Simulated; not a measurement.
Start of a relaxation of (InP)7/(CuBr)7 zinc blende (110) superlattice on InP:

```xyz
28
Lattice="4.2148 0.0000 0.0000 0.0000 5.9557 0.0000 0.0000 0.0000 28.5776" Properties=species:S:1:pos:R:3 pbc="T T T"
In     0.0000     0.0000     0.0000
P      2.1074     1.4889     0.0000
In     2.1074     2.9779     2.1074
P      0.0000     4.4668     2.1074
In     0.0000     0.0000     4.2147
P      2.1074     1.4889     4.2147
In     2.1074     2.9779     6.3221
P      0.0000     4.4668     6.3221
In     0.0000     0.0000     8.4295
P      2.1074     1.4889     8.4295
In     2.1074     2.9779    10.5369
P      0.0000     4.4668    10.5369
In     0.0000     0.0000    12.6442
P      2.1074     1.4889    12.6442
Cu     2.1074     2.9779    14.6855
Br     0.0000     4.4668    14.6855
Cu     0.0000     0.0000    16.6606
Br     2.1074     1.4889    16.6606
Cu     2.1074     2.9779    18.6358
Br     0.0000     4.4668    18.6358
Cu     0.0000     0.0000    20.6109
Br     2.1074     1.4889    20.6109
Cu     2.1074     2.9779    22.5860
Br     0.0000     4.4668    22.5860
Cu     0.0000     0.0000    24.5612
Br     2.1074     1.4889    24.5612
Cu     2.1074     2.9779    26.5363
Br     0.0000     4.4668    26.5363
```

Computed with PBE (plane waves to 420 eV, PAW). Scalar-relativistic, without spin–orbit coupling. Its k-point mesh 6×4×1, Fermi–Dirac width 0.01 eV.

Held fixed: cell quantities a, b, angles; free forces relaxed under 0.02 eV/Å.

Question: What does it relax into, and how much energy is released?

Answer: The energy falls by 1.184 eV, and the end has space group Pmm2, which the start had and the run cannot lower.

```xyz
28
Lattice="4.2148 0.0000 0.0000 0.0000 5.9557 0.0000 0.0000 0.0000 28.5696" Properties=species:S:1:pos:R:3 pbc="T T T"
In     0.0000     0.1342     0.1921
P      2.1074     1.5355    -0.1143
In     2.1074     2.9061     2.0664
P      0.0000     4.3995     2.1154
In     0.0000    -0.0534     4.2237
P      2.1074     1.4388     4.2040
In     2.1074     2.9154     6.3204
P      0.0000     4.4053     6.3204
In     0.0000    -0.0534     8.4171
P      2.1074     1.4388     8.4367
In     2.1074     2.9061    10.5744
P      0.0000     4.3995    10.5253
In     0.0000     0.1342    12.4486
P      2.1074     1.5355    12.7550
Cu     2.1074     2.8320    14.5268
Br     0.0000     4.4240    14.7953
Cu     0.0000     0.1152    16.6982
Br     2.1074     1.5003    16.7261
Cu     2.1074     3.0955    18.6651
Br     0.0000     4.4762    18.6597
Cu     0.0000     0.1126    20.6052
Br     2.1074     1.4939    20.6052
Cu     2.1074     3.0955    22.5452
Br     0.0000     4.4762    22.5506
Cu     0.0000     0.1152    24.5121
Br     2.1074     1.5003    24.4842
Cu     2.1074     2.8320    26.6835
Br     0.0000     4.4240    26.4150
```
